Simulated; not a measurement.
Base system: GaP in the zinc blende structure (space group F-43m, No. 216; a = 5.451 Å). Axes: x, y, z lie along the cube axes.

Structures relaxed with r2SCAN (plane waves to 500 eV, PAW, without spin-orbit coupling).

Base:

Simulated powder pattern, Co Kα, λ = 1.79026 Å (kinematic, ideal powder, no thermal factors, no anomalous dispersion; the 14 strongest lines at most, above 2 %, up to 2θ = 90°):

```tsv
2θ (°)	I/Imax (%)	hkl
33.05	100	(111)
38.34	14	(200)
55.35	59	(220)
66.00	41	(311)
69.34	3.6	(222)
82.12	9.5	(400)
```

Now apply this change: the cell is compressed by 2.00 % along y with no lateral relaxation; the atoms relax in the strained cell.

**Question.** Predict the new powder pattern.

**Answer.** 
Simulated powder pattern, Co Kα, λ = 1.79026 Å (kinematic, ideal powder, no thermal factors, no anomalous dispersion; the 14 strongest lines at most, above 2 %, up to 2θ = 90°):

```json
[
 {"2θ (°)": "33.28", "I/Imax (%)": "100", "hkl": "(111)"},
 {"2θ (°)": "38.34", "I/Imax (%)": "9.7", "hkl": "(200)"},
 {"2θ (°)": "39.16", "I/Imax (%)": "4.6", "hkl": "(020)"},
 {"2θ (°)": "55.35", "I/Imax (%)": "20", "hkl": "(202)"},
 {"2θ (°)": "55.97", "I/Imax (%)": "39", "hkl": "(220)"},
 {"2θ (°)": "66.13", "I/Imax (%)": "28", "hkl": "(311)"},
 {"2θ (°)": "67.24", "I/Imax (%)": "13", "hkl": "(131)"},
 {"2θ (°)": "69.88", "I/Imax (%)": "3.6", "hkl": "(222)"},
 {"2θ (°)": "82.12", "I/Imax (%)": "6.5", "hkl": "(400)"},
 {"2θ (°)": "84.17", "I/Imax (%)": "3.1", "hkl": "(040)"}
]
```

The indices refer to the base's conventional cell; one index is shown for lines that coincide. The space group is now I-4m2 (No. 119).

Stability against distortions was not tested.

The program is a quantum-chemistry and plane-wave code.
